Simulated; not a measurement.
Start from Cu3N (space group Pm-3m, No. 221; a = 3.7649 Å).

The change: hydrostatic tension (pressure −2 GPa).

Levels (PAW): PBEsol (420 eV, no SOC); r2SCAN (500 eV, without spin-orbit coupling); HSE06 (420 eV, no spin-orbit coupling).

One geometry, relaxed with PBEsol, under each level:

Notes on the quantities. hole mass: degenerate bands, along [100].

| level | band gap | lowest conduction level above the VBM at special points | hole mass | pressure |
|---|---|---|---|---|
| PBEsol | 0.07 eV | M 0.07 eV; R 0.66 eV; Γ 1.05 eV; X 1.60 eV | – | -2.00 GPa |
| r2SCAN | 0.22 eV | M 0.22 eV; R 0.90 eV; Γ 1.21 eV; X 1.85 eV | 0.13, 0.13, 2.0 mₑ (at R) | 0.31 GPa |
| HSE06 | 0.86 eV | M 0.86 eV; R 1.73 eV; Γ 2.36 eV | – | – |

Single points use the geometry relaxed with PBEsol. Their cutoffs differ, which shifts pressures a little. The hybrid gap comes from the SCF mesh plus the semilocal run's edge points and a few special points and is an upper bound. Load acts through the strain it causes; cell and atoms are relaxed under it. Masses are band curvatures over ±0.01 Å⁻¹ around the edge. Stability against distortions was not tested. All final runs are without spin polarisation. The zero or small gap of Cu3N can change with the level of theory.
